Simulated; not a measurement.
A structure of CaF2-ML on HfS2 (HfS2 octahedral (1T); facing atoms over hollows or bridges; CaF2-ML a predicted or substrate-bound sheet, here free; layers strained to one cell) off equilibrium:

```yaml
crystal:
  lattice:
    - [3.61773, 0.00000, 0.00000]
    - [-1.80887, 3.13305, 0.00000]
    - [0.00000, 0.00000, 25.90000]
  atoms:
    - { symbol: S, position: [0.66667, 0.33333, 0.34749] }
    - { symbol: Hf, position: [0.00000, 0.00000, 0.40347] }
    - { symbol: S, position: [0.33333, 0.66667, 0.45946] }
    - { symbol: F, position: [0.00000, 0.00000, 0.57915] }
    - { symbol: Ca, position: [0.66667, 0.33333, 0.61583] }
    - { symbol: F, position: [0.33333, 0.66667, 0.65251] }
```

Computed with PBE+D3(BJ) (plane waves to 420 eV, PAW). No spin–orbit coupling. Its k-point mesh 9×9×1, Fermi–Dirac width 0.01 eV. A dipole correction is on.

**Question.** What forces act on the atoms (eV/Å, in the order given)?

**Answer.** 
| atom | Fx | Fy | Fz |
|---|---|---|---|
| S1 | 0.000 | 0.000 | -0.060 |
| Hf2 | 0.000 | 0.000 | 0.041 |
| S3 | 0.000 | 0.000 | 0.101 |
| F4 | 0.000 | 0.000 | -0.002 |
| Ca5 | 0.000 | 0.000 | -0.077 |
| F6 | 0.000 | 0.000 | -0.003 |
